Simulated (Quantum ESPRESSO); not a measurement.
# A short convergence ladder for TiHg (P4/mmm, 2 atoms in the cell)

```
CELL_PARAMETERS angstrom
      3.02460     0.00000     0.00000
      0.00000     3.02460     0.00000
      0.00000     0.00000     4.11345
ATOMIC_POSITIONS crystal
  Ti 0.50000 0.50000 0.50000
  Hg 0.00000 0.00000 0.00000
```
Moments meant for the start (each program seeds them in its own way; μB, in the order of the atoms Ti Hg): 1.0 0.0.

Base method: LDA (PZ), GBRV 1.5 ultrasoft (LDA) pseudopotentials (plane waves; Quantum ESPRESSO).

Base settings: ecutwfc = 50 Ry; ecutrho = 400 Ry; occupations = smearing; smearing = fd; degauss = 0.0073499 Ry; nspin = 2; potentials = {Ti: ti_lda_v1.4.uspp.F.UPF, Hg: hg_lda_v1.uspp.F.UPF}; K_POINTS = automatic 5 5 4 0 0 0; conv_thr = 1e-11 Ry; mixing_beta = 0.2.

Core times come from one kind of shared machine, to one figure; runs under 30 s give none.

**Zone-centre phonons against the SCF threshold**

In this ladder: ph.x.tr2_ph = 1e-14; ph.x.fildyn = dyn.G; dynmat.x.fildyn = dyn.G; dynmat.x.asr = crystal.

The mesh stays at the base's, so the ladder's end is converged at best in this setting alone.

Frequencies are those of the unrelaxed cell, without the LO-TO term of polar crystals.

Only quantities that move along the ladder and can be compared are tabulated.

These are the values that this program gave, and no reference.

```tsv
conv_thr	highest zone-centre frequency (cm⁻¹)	core time / last (rough)
7.3e-05 Ry	153.4	0.7
7.3e-07 Ry	160.6	1
7.3e-09 Ry	166.4	1
7.3e-11 Ry	166.1	2
7.3e-13 Ry	166.1	1
```

Coarsest conv_thr that holds the highest zone-centre frequency within 2 cm⁻¹ of the last step, with all finer ones: 7.3e-09 Ry; the step before is off by 5.5 cm⁻¹.

On the base run: the starting cell comes from a database of computed structures (which also holds hypothetical and non-ambient phases and stackings), without a prior relaxation at this level. Its lattice was rescaled by up to half a per cent. The starting moments vanished: the run ended non-magnetic. In the base run, with a pressure of about -9 GPa the cell is away from its equilibrium volume at this level. Without a gap this mesh is coarse (it stands for a supercell whose shortest vector is 15 Å).
